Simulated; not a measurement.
NbN under a change: uniaxial strain ε_yy = −0.92 %

Take NbN in the rock salt structure (space group Fm-3m, No. 225; a = 4.4113 Å) as the base. Axes: x, y, z lie along the cube axes.

The change: the cell is compressed by 0.92 % along y with no lateral relaxation, atoms relaxed at fixed cell.

All numbers come from r2SCAN (PAW; 500 eV plane waves; spin-orbit coupling left out). k-mesh 18×18×18 (Γ-centred); smearing 0.05 eV (Fermi–Dirac).

The volume per atom falls by 0.10 Å³ (10.73 Å³ → 10.63 Å³) and the space group becomes I4/mmm (No. 139) (base: Fm-3m (No. 225)). The shortest interatomic distance falls by 0.0203 Å to 2.185 Å and the energy grows by 2.0 meV/atom. The pressure (mean of the normal stresses, compression positive) goes from zero to 3.1 GPa and the band gap stays zero. The stress (xx, yy, zz, yz, xz, xy; compression positive) amounts to (1.4, 6.5, 1.4, 0.0, 0.0, 0.0) GPa (rough).

Without a gap, meshes like the base's 18×18×18 leave anisotropic stresses uncertain by several tenths of a GPa, and small strain energies with them. Stability against distortions was not tested. All final runs are without spin polarisation.
